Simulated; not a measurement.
Start from Rb in the bcc (W type) structure (space group Im-3m, No. 229; a = 5.671 Å).

(Cell as relaxed with PBE.)

Levels (PAW, earlier PAW set): PBE (420 eV, no spin-orbit coupling); r2SCAN (500 eV, no spin-orbit coupling).

Each level relaxes its own structure.

```json
[
 {"quantity": "volume per atom", "PBE": "91.19 Å³", "r2SCAN": "95.00 Å³"},
 {"quantity": "lattice parameter a", "PBE": "5.671 Å", "r2SCAN": "5.749 Å"},
 {"quantity": "band gap", "PBE": "zero", "r2SCAN": "zero"}
]
```

PBE's volume per atom lies 3.81 Å³ below r2SCAN's (4.0 %); PBE's lattice parameter a lies 0.078 Å below r2SCAN's (1.4 %); the two agree on the band gap. Neither level is exact; r2SCAN is the comparison here, not a measurement.

Whether these cells are dynamically stable was not tested. All final runs are without spin polarisation.
